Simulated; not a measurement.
A computed series for BaS: response to strain

Start from BaS in the rock salt structure (space group Fm-3m, No. 225).

```yaml
crystal:
  lattice:
    - [0.00000, 3.16573, 3.16573]
    - [3.16573, 0.00000, 3.16573]
    - [3.16573, 3.16573, 0.00000]
  atoms:
    - { symbol: Ba, position: [0.00000, 0.00000, 0.00000] }
    - { symbol: S, position: [0.50000, 0.50000, 0.50000] }
```

Cartesian axes are those of the cell as printed.

Strains are applied to the cell and any free atomic positions relax; under biaxial strain the out-of-plane vector relaxes too.

Method: Kohn–Sham DFT with the PBEsol functional, run with PAW and 420 eV plane waves, no spin-orbit coupling.

| variant | out-of-plane strain | smallest direct gap |
|---|---|---|
| base | – | 2.13 eV |
| biaxial strain −2.50 %, plane normal [111], relaxed out of plane | +2.39 % | 2.01 eV |
| biaxial strain −2.08 %, plane normal [111], relaxed out of plane | +2.00 % | 2.03 eV |
| biaxial strain −1.67 %, plane normal [111], relaxed out of plane | +1.61 % | 2.05 eV |
| biaxial strain −0.83 %, plane normal [111], relaxed out of plane | +0.81 % | 2.09 eV |
| biaxial strain −0.42 %, plane normal [111], relaxed out of plane | +0.42 % | 2.11 eV |
| biaxial strain +0.42 %, plane normal [111], relaxed out of plane | -0.41 % | 2.13 eV |
| biaxial strain +0.83 %, plane normal [111], relaxed out of plane | -0.80 % | 2.13 eV |
| biaxial strain +1.67 %, plane normal [111], relaxed out of plane | -1.62 % | 2.14 eV |
| biaxial strain +2.08 %, plane normal [111], relaxed out of plane | -2.05 % | 2.13 eV |

No phonon test of stability was made.
